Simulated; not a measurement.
# TiB2: uniaxial stress, 2 GPa compression along z

The reference is TiB2 (space group P6/mmm, No. 191; a = 3.017 Å, c = 3.185 Å). Axes: x lies along a and z along c of the hexagonal cell.

One thing is altered: uniaxial stress, 2 GPa compression along z; all other stress components relax to zero.

Calculations: unnamed code, PBEsol, PAW, cutoff 420 eV, no spin-orbit coupling. Settings: 13×13×10 k-points, 0.05 eV Fermi–Dirac smearing.

- Volume per atom = 8.34 Å³ (base 8.37 Å³)
- Shortest interatomic distance = 1.743 Å (base 1.742 Å)
- Energy relative to the base (free energy F) = +0.2 meV/atom
- Band gap = zero (base zero)
- Strain response (xx, yy, zz) = (+0.07, +0.07, −0.46) % (rough)

A case with no gap was solved on a k-mesh chosen for an insulator, which is coarse for it. Without a gap, meshes like the base's 13×13×10 leave anisotropic stresses uncertain by several tenths of a GPa, and small strain energies with them. Stability under load was not tested beyond the relaxation. The final runs are not spin-polarised.
